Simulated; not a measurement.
Terminations of the (111) surface of fcc Ag, measured from the surface 'clean 1x1'. Atoms come from or go to: Ag: fcc Ag, Al: fcc Al, Co: hcp Co, ferromagnetic, Ga: alpha gallium, Ir: fcc Ir, Pd: fcc Pd, Re: hcp Re, Rh: fcc Rh, Se: trigonal Se, Sn: beta tin, V: bcc V, Zr: hcp Zr. ΔE is the energy of forming the row's surface from that one (negative: more stable at these reservoirs); the vacuum level's shift is aligned on the shared bottom. No zero-point or thermal terms. These are constructed structures in small cells; real faces may alloy, dewet or reconstruct in larger ones, and not all known structures of the face are among them. Slabs of about 12 Å, Fermi-Dirac smearing of 0.1 eV. Bottom of the slabs: a bare face, its two planes held. Relaxed from the named starts with such symmetry as they have, on meshes of like density; energies extrapolated to zero smearing; spin only where a row says so; no spin-orbit coupling, no U. Brackets mark spin-polarised runs, whose order is one that fits the cell. A dash marks a value that is undefined for that row (no clear gap, or no work function of a gapped slab) or was not read reliably on its mesh.

Computed with PBE (plane waves to 420 eV, PAW).

```
surface                                                                               atoms added per 1x1  ΔE per 1x1 (eV)  shift of the vacuum level (eV)  work function (eV)
-----------------------------------------------------------------------------------  --------------------  ---------------  ------------------------------  ------------------
(√3x√3)R30° surface alloy, Al on one Ag site of the top plane                        -0.333 Ag, +0.333 Al            -0.06                            0.11                4.52
a pseudomorphic layer of Re in the other hollow                                                     +1 Re       (withheld)                            1.20                5.65
a layer of Rh in place of the second plane                                                   -1 Ag, +1 Rh             0.65                            0.09                4.50
a pseudomorphic layer of Co in the host's stacking [spin, 1.8 μB a cell]                            +1 Co       (withheld)                            0.32                4.74
(√3x√3)R30° layer of Sn, one a cell, on the site that continues the host's stacking             +0.333 Sn             0.08                           -0.23                4.19
(√3x√3)R30° layer of Se, one a cell, on the site that continues the host's stacking             +0.333 Se            -0.24                            1.16                5.58
a pseudomorphic layer of Ir in the host's stacking                                                  +1 Ir       (withheld)                            1.40                5.82
a layer of Pd in place of the third plane                                                    -1 Ag, +1 Pd            -0.15                           -0.01                4.43
a layer of Ga in place of the third plane                                                    -1 Ag, +1 Ga            -0.02                            0.07                4.50
clean 1x1                                                                                            none             0.00                            0.00                4.45
a layer of V in place of the third plane [spin, 0.7 μB a cell]                                -1 Ag, +1 V       (withheld)                           -0.15                4.27
a layer of Zr in place of the third plane                                                    -1 Ag, +1 Zr       (withheld)                           -0.19                4.23
```

Q: Complete the blanks.

A: 
- a pseudomorphic layer of Re in the other hollow, ΔE per 1x1 (eV): 2.31
- a pseudomorphic layer of Co in the host's stacking [spin, 1.8 μB a cell], ΔE per 1x1 (eV): 1.54
- a pseudomorphic layer of Ir in the host's stacking, ΔE per 1x1 (eV): 1.47
- a layer of V in place of the third plane [spin, 0.7 μB a cell], ΔE per 1x1 (eV): 1.00
- a layer of Zr in place of the third plane, ΔE per 1x1 (eV): -0.01
